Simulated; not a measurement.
Consider the following.

Host crystal: monolayer 1H WS2, with a band gap (PBE, scalar-relativistic without spin-orbit coupling).

End structure of NH3 on monolayer 1H WS2, one in a 3x3 cell, started at the site 'top S':

```yaml
crystal:
  lattice:
    - [9.56220, 0.00000, 0.00000]
    - [-4.78110, 8.28111, 0.00000]
    - [0.00000, 0.00000, 22.50000]
  atoms:
    - { symbol: W, position: [0.11142, 0.22273, 0.49991] }
    - { symbol: W, position: [0.11132, 0.55566, 0.49960] }
    - { symbol: W, position: [0.11113, 0.88883, 0.49953] }
    - { symbol: W, position: [0.44468, 0.22260, 0.49990] }
    - { symbol: W, position: [0.44444, 0.55556, 0.50000] }
    - { symbol: W, position: [0.44456, 0.88903, 0.49985] }
    - { symbol: W, position: [0.77793, 0.22241, 0.49990] }
    - { symbol: W, position: [0.77776, 0.55564, 0.49966] }
    - { symbol: W, position: [0.77792, 0.88905, 0.49987] }
    - { symbol: S, position: [0.22196, 0.11048, 0.56918] }
    - { symbol: S, position: [0.22213, 0.44498, 0.56948] }
    - { symbol: S, position: [0.22206, 0.77776, 0.56928] }
    - { symbol: S, position: [0.55562, 0.11129, 0.56951] }
    - { symbol: S, position: [0.55604, 0.44483, 0.56951] }
    - { symbol: S, position: [0.55565, 0.77791, 0.56954] }
    - { symbol: S, position: [0.88918, 0.11135, 0.56953] }
    - { symbol: S, position: [0.88922, 0.44491, 0.56933] }
    - { symbol: S, position: [0.88918, 0.77781, 0.56931] }
    - { symbol: S, position: [0.22251, 0.11163, 0.43018] }
    - { symbol: S, position: [0.22261, 0.44456, 0.43013] }
    - { symbol: S, position: [0.22270, 0.77802, 0.43003] }
    - { symbol: S, position: [0.55573, 0.11136, 0.43030] }
    - { symbol: S, position: [0.55538, 0.44454, 0.43019] }
    - { symbol: S, position: [0.55564, 0.77781, 0.43032] }
    - { symbol: S, position: [0.88911, 0.11137, 0.43031] }
    - { symbol: S, position: [0.88880, 0.44428, 0.43011] }
    - { symbol: S, position: [0.88869, 0.77795, 0.43007] }
    - { symbol: N, position: [0.30983, 0.30709, 0.69794] }
    - { symbol: H, position: [0.37122, 0.24514, 0.69669] }
    - { symbol: H, position: [0.32696, 0.35684, 0.73935] }
    - { symbol: H, position: [0.19011, 0.22265, 0.69469] }
```

Slab: 31 atoms; k 2x2x1, smearing 0.01 eV, dipole-corrected; 1 atoms held, the rest relaxed; no symmetry held; no spin, no spin-orbit, no U. At the end no host atom lies within bonding distance. In D3-corrected PBE it is, or lies within 0.03 eV of, the lowest of the starts that converged.

A negative adsorption energy means that the adsorbate is more stable on the surface than in its reference.

Task: What is the computed change of the step from the bottom to the top vacuum level, against the clean slab (PBE with D3(BJ) dispersion)?

Result: -0.55 eV

Task: Give the adsorption energy against NH3(g) at the level PBE with D3(BJ) dispersion.

Result: -0.17 eV
